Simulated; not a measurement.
Ce: response to strain

The parent structure is Ce in the fcc (Cu type) structure (space group Fm-3m, No. 225; a = 4.751 Å; relaxed with 0.1 eV smearing). Axes: x, y, z lie along the cube axes.

Strains are applied to the cell and any free atomic positions relax; under biaxial strain the out-of-plane vector relaxes too.

Levels (PAW, earlier PAW set): PBE (420 eV, no spin-orbit coupling); PBEsol (420 eV, scalar-relativistic without spin-orbit coupling).

The base cell above is that of PBE; each level relaxes its own structures.

Notes on the quantities. energy relative to the base: free energy F at 0.1 eV Fermi-Dirac smearing, electronic entropy included. This smearing is large for Ce and widens the cell (PBE: a = 4.732 Å at 0.05 eV), so the energies depend on it wherever the strain changes the volume, most of all at small strains. At −0.61 % isotropic strain F rises, while the energy extrapolated to zero smearing falls slightly. With PBE at −1.95 % isotropic and −1.62 % biaxial strain, the extrapolated energy rises by less than half as much as F.

```json
[
 {"case": "biaxial strain −0.62 %, plane normal [001], relaxed out of plane", "energy relative to the base, PBE": "+0.4 meV/atom", "energy relative to the base, PBEsol": "+0.4 meV/atom"},
 {"case": "biaxial strain +2.05 %, plane normal [001], relaxed out of plane", "energy relative to the base, PBE": "+4.5 meV/atom", "energy relative to the base, PBEsol": "+4.7 meV/atom"},
 {"case": "biaxial strain −3.67 %, plane normal [111], relaxed out of plane", "energy relative to the base, PBE": "+25 meV/atom", "energy relative to the base, PBEsol": "+29 meV/atom"},
 {"case": "biaxial strain −1.62 %, plane normal [111], relaxed out of plane", "energy relative to the base, PBE": "+4.7 meV/atom", "energy relative to the base, PBEsol": "+5.4 meV/atom"},
 {"case": "isotropic strain −4.66 %", "energy relative to the base, PBE": "+68 meV/atom", "energy relative to the base, PBEsol": "+83 meV/atom"},
 {"case": "isotropic strain −1.95 %", "energy relative to the base, PBE": "+11 meV/atom", "energy relative to the base, PBEsol": "+13 meV/atom"},
 {"case": "isotropic strain −0.61 %", "energy relative to the base, PBE": "+1.0 meV/atom", "energy relative to the base, PBEsol": "+1.2 meV/atom"},
 {"case": "isotropic strain +0.86 %", "energy relative to the base, PBE": "+1.9 meV/atom", "energy relative to the base, PBEsol": "+2.3 meV/atom"},
 {"case": "uniaxial strain ε_yy = +1.17 %", "energy relative to the base, PBE": "+0.6 meV/atom", "energy relative to the base, PBEsol": "+0.7 meV/atom"},
 {"case": "uniaxial strain ε_yy = +5.59 %", "energy relative to the base, PBE": "+13 meV/atom", "energy relative to the base, PBEsol": "+14 meV/atom"},
 {"case": "strain tensor (xx, yy, zz, yz, xz, xy) = (+0.01, +1.29, +0.99, −0.44, +1.33, −0.18) %", "energy relative to the base, PBE": "+4.8 meV/atom", "energy relative to the base, PBEsol": "+5.4 meV/atom"},
 {"case": "tensor shear ε_yz = +3.89 %", "energy relative to the base, PBE": "+24 meV/atom", "energy relative to the base, PBEsol": "+27 meV/atom"}
]
```

The two levels differ by at most about 15 meV/atom. Near ties aside, they put the cases in the same order.

Open 4f shells without U are poorly described, and the f state was not checked. Whether these cells are dynamically stable was not tested. Starting moments died away, wholly or in part, for the base; another magnetic solution may exist. The final runs are not spin-polarised: they describe a dense, non-magnetic state like α-Ce, not the γ-Ce of room temperature.
